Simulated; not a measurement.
A constructed model of the (110) surface of bcc W, a layer of Au in place of the second plane (bottom of the slab: a bare face, its two planes held)

Calculation: PBE (plane waves to 420 eV, PAW).

Slab: 6 atoms, 10.9 Å thick at the start with caps and adatoms (thin: gaps and levels are the slab's own); k 14x14x1, smearing 0.1 eV, dipole-corrected; 2 atoms held, the rest relaxed; symmetry of the start imposed; no spin, no spin-orbit, no U. In PBE it lies 0.24 eV a 1x1 cell over the lowest computed structure of the same composition (a layer of Au in place of the third plane).

```
Item                                              Value
-----------------------------  ------------------------
work function of the top face                   5.60 eV
cost                           roughly 2.7 core-minutes
```
